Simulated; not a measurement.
SrSnO3 (I4/mcm, No. 140, 10 atoms in the cell; start mp-12867; a measured phase of this formula has another space group), treated with PBEsol (PAW).

The run printed, among other lines:

```
Crystal: 10 atoms, lattice volume = 132.020 Å³
Basis set: ecut = 520 eV, 3567 PW (Γ), exchange–correlation on 90×90×90 points (8 copies of the dense FFT grid, shifted against one another)
Bands: 52, of which v1, the nominal top of the filled ones, is band 42 counted from 1 (41 counted from 0)
Symmetry: 16 space group operations
Space group: I4/mcm (ITA 140), of the structure as read, at distance tolerance 5.1e-5 Å
k-points: 59 of 512
Initial density: superposition of atomic densities (chi_scale 0.1, normalization cell, long waves kept (reshape's long-wave potential 0.00 eV rms))
Functional: x = pbesol(κ = 0.804, μ = 0.12345679012345678), c = pbesol(β = 0.046)
SCF iter   1: F=—  HF=-22258.735399 eV  |F-HF|=—  |Δ(HF+E_count)|=         —  Δρ=5.81e-2  dr2=5.07e0
SCF iter   2: F=—  HF=-22257.532228 eV  |F-HF|=—  |Δ(HF+E_count)|=    1.20e0  Δρ=3.10e-2  dr2=1.68e0
  ...
SCF iter  10: F=—  HF=-22256.988617 eV  |F-HF|=—  |Δ(HF+E_count)|=   1.10e-8  Δρ=1.18e-6  dr2=1.50e-9
SCF iter  11: F=-22256.988617 eV  HF=-22256.988617 eV  |F-HF|=2.55e-11  |Δ(HF+E_count)|=  7.49e-10  Δρ=2.28e-7  dr2=5.48e-11
SCF 1 converged in 11 iterations: F = -22256.988617 eV  dr2 = 5.48e-11
SCF converged after 11 iterations
Free energy (F): -22256.988617 eV
Internal energy: -22256.988617 eV  (E = F + TS)
E sigma→0 (E₀):  -22256.988617 eV
Fermi energy:    10.250832 eV
--- Forces (eV/Å), atoms counted from 1 ---
  atom   1  Sr    -0.00000000    -0.00000000     0.00000000
  atom   2  Sr     0.00000000     0.00000000     0.00000000
  atom   3  Sn    -0.00000000    -0.00000000     0.00000000
  atom   4  Sn    -0.00000000     0.00000000    -0.00000000
  atom   5  O     -0.00015956    -0.00015956     0.00000000
  atom   6  O      0.00015956     0.00015956     0.00000000
  atom   7  O      0.00015956    -0.00015956    -0.00000000
  atom   8  O     -0.00015956     0.00015956     0.00000000
  atom   9  O     -0.00000000     0.00000000     0.00000000
  atom  10  O      0.00000000    -0.00000000     0.00000000
--- Stress (GPa, compression-positive) ---
        0.002615      -0.000000      -0.000000
       -0.000000       0.002615       0.000000
        0.000000       0.000000      -0.002778
  P = ⅓ Tr σ = 0.0008 GPa (0.008 kbar)
```

Q: Write an input file that could have produced this run (the log leaves some choices open).

A: Several could match; the one computed here: 
Input:
```yaml
crystal:
  lattice:
    - [-2.8301356585, 2.8301356585, 4.1206312485]
    - [2.8301356585, -2.8301356585, 4.1206312485]
    - [2.8301356585, 2.8301356585, -4.1206312485]
  atoms:
    - { symbol: Sr, position: [0.75, 0.25, 0.5] }
    - { symbol: Sr, position: [0.25, 0.75, 0.5] }
    - { symbol: Sn, position: [0.0, 0.0, 0.0] }
    - { symbol: Sn, position: [0.5, 0.5, 0.0] }
    - { symbol: O, position: [0.3075777862, 0.8075777862, 0.1151555724] }
    - { symbol: O, position: [0.6924222138, 0.1924222138, 0.8848444276] }
    - { symbol: O, position: [0.8075777862, 0.6924222138, 0.5] }
    - { symbol: O, position: [0.1924222138, 0.3075777862, 0.5] }
    - { symbol: O, position: [0.25, 0.25, 0.0] }
    - { symbol: O, position: [0.75, 0.75, 0.0] }
basis:
  ecutwfc: 520
  ecutrho_ratio: 4
  xc_grid: 2
kpoints:
  mp_grid: { grid: [8, 8, 8] }
  band_path:
    path:
      - [0.0, 0.0, 0.0]
      - [0.0, 0.0, 0.071429]
      - [0.0, 0.0, 0.142857]
      - [0.0, 0.0, 0.214286]
      - [0.0, 0.0, 0.285714]
      - [0.0, 0.0, 0.357143]
      - [0.0, 0.0, 0.428571]
      - [0.0, 0.0, 0.5]
      - [0.083333, 0.083333, 0.416667]
      - [0.166667, 0.166667, 0.333333]
      - [0.25, 0.25, 0.25]
      - [0.2, 0.3, 0.2]
      - [0.15, 0.35, 0.15]
      - [0.1, 0.4, 0.1]
      - [0.05, 0.45, 0.05]
      - [0.0, 0.5, 0.0]
      - [0.0, 0.416667, 0.0]
      - [0.0, 0.333333, 0.0]
      - [0.0, 0.25, 0.0]
      - [0.0, 0.166667, 0.0]
      - [0.0, 0.083333, 0.0]
      - [0.071429, 0.071429, -0.071429]
      - [0.142857, 0.142857, -0.142857]
      - [0.214286, 0.214286, -0.214286]
      - [0.285714, 0.285714, -0.285714]
      - [0.357143, 0.357143, -0.357143]
      - [0.428571, 0.428571, -0.428571]
      - [0.5, 0.5, -0.5]
      - [0.433965, 0.566035, -0.433965]
      - [0.367931, 0.632069, -0.367931]
      - [-0.367931, 0.367931, 0.367931]
      - [-0.321939, 0.321939, 0.321939]
      - [-0.275948, 0.275948, 0.275948]
      - [-0.229957, 0.229957, 0.229957]
      - [-0.183965, 0.183965, 0.183965]
      - [-0.137974, 0.137974, 0.137974]
      - [-0.091983, 0.091983, 0.091983]
      - [-0.045991, 0.045991, 0.045991]
      - [-0.07862, 0.07862, 0.5]
      - [-0.157241, 0.157241, 0.5]
      - [-0.235861, 0.235861, 0.5]
      - [0.5, 0.5, -0.235861]
      - [0.5, 0.5, -0.323908]
      - [0.5, 0.5, -0.411954]
    npoints: 1
hamiltonian:
  xc: pbesol
  dispersion: none
  pseudopotentials: { paw: { folder: ./paw }, kind: paw }
scf:
  occupations: { method: fermi_dirac, width: 0.01 }
  convergence: { dr2_threshold: 0.000000001 }
output:
  forces: true
  stress: true
  eigenvalues: true
  write_bands: true
```

The PAW data were made under PBE.

The result took about 29 core-seconds (a rough figure).

A start named mp-… is a Materials Project structure, which need not be a measured phase.

The program is an electronic-structure code.
